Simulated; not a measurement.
## PBE against r2SCAN: C, Mo on a C site

The parent structure is an 8-atom supercell of C in the diamond structure (space group Fd-3m, No. 227; a = 3.572 Å) at its relaxed geometry.

(Cell as relaxed with PBE.)

Levels (PAW, earlier PAW set): PBE (420 eV, no spin-orbit coupling); r2SCAN (500 eV, no spin-orbit coupling).

Each level relaxes its own structure.

Modification: one C atom is replaced by Mo, atoms relaxed at fixed cell, starting from a slightly rattled geometry.

```csv
quantity,PBE,r2SCAN
pressure,155.9 GPa,165.5 GPa
largest displacement of a host atom from its site in the perfect cell,0.23 Å,0.22 Å
```

PBE's pressure lies 9.6 GPa below r2SCAN's. Neither level is exact; r2SCAN is the comparison here, not a measurement.

Other magnetic orders, which the real material may have, were not ruled out. In so small a cell the defect repeats every few ångströms: this is an ordered compound, not a dilute defect. The mesh was chosen for an insulator and is coarse for the gapless case. Starting moments died away, wholly or in part, for Mo on a C site; another magnetic solution may exist.
